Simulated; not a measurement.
Consider the energy of the reaction as written. Reaction: 4 C (graphite) + Cu (fcc) → cell A. A negative value means that the right-hand side lies lower.

Cell A: a stack of composition CuC4 set up on the in-plane lattice of C (diamond, Fd-3m) (111), but with its carbon in two flat honeycomb sheets as in graphene, not bonded as in diamond, and a flat Cu layer between them, 5 atoms, hexagonal cell of 2.52 Å (5.5 Å²), symmetry P6/mmm, 6.6 Å thick under 16 Å of vacuum, in-plane vectors held at the crystal's, which may strain the added film; planes from bottom to top: C2 | Cu | C2; spin state with PBE: run without spin, k-point mesh 21×21×1.
```yaml
crystal:
  lattice:
    - [2.51517, 0.00000, 0.00000]
    - [-1.25758, 2.17820, 0.00000]
    - [0.00000, 0.00000, 22.32428]
  atoms:
    - { symbol: C, position: [0.33333, 0.66667, 0.35324] }
    - { symbol: C, position: [0.66667, 0.33333, 0.35324] }
    - { symbol: Cu, position: [0.00000, 0.00000, 0.50000] }
    - { symbol: C, position: [0.33333, 0.66667, 0.64676] }
    - { symbol: C, position: [0.66667, 0.33333, 0.64676] }
```

Reference: C (graphite, P6₃/mmc), 4 atoms in the cell, k-point mesh 18×18×6 on the run's own vectors. Conventional cell: a = 2.465 Å, b = 2.465 Å, c = 6.741 Å, α = 90.00°, β = 90.00°, γ = 120.00°.

Reference: Cu (fcc, Fm-3m), 1 atom in the cell; spin state with PBE: run without spin, k-point mesh 28×28×28 on the run's own vectors. Conventional cell: a = 3.562 Å, b = 3.562 Å, c = 3.562 Å, α = 90.00°, β = 90.00°, γ = 90.00°.

All numbers come from an electronic-structure code, plane waves with PAW, its PAW set soft_1, cutoff 420 eV, 500 eV for r2SCAN. The structures are at rest with PBE+D3(BJ), within the held lattices; other levels are single points on them. Neutral cells; Fermi-Dirac smearing of at most 0.10 eV in the solids, energies taken to zero width. The lattices are those relaxed with PBE+D3(BJ) or held as stated, so at other levels the solids can be strained, which adds to the spread. A dispersion term (D3(BJ), or D4 for r2SCAN) was computed beside these levels and is taken off wherever the name lacks it. Static lattices, no vibrational contributions. Cells are local rest points, mostly with their start's symmetry. Values are for these cell sizes. Cell A has symmetry P6/mmm and got no random move, so less symmetric positions, which may lie lower, weren't tried.

### Question
What is the computed value (r2SCAN)?

### Answer
1.05 eV, for 4 C (graphite) + Cu (fcc) → cell A.

### Question
List the value at the remaining levels and say how far they part.

### Answer
```csv
Level,value (eV),less r2SCAN
PBE,0.83,-0.22
PBE+D3(BJ),1.23,0.18
r2SCAN+D4,1.21,0.16
```

The levels span 0.40 eV, from PBE (0.83) to PBE+D3(BJ) (1.23).
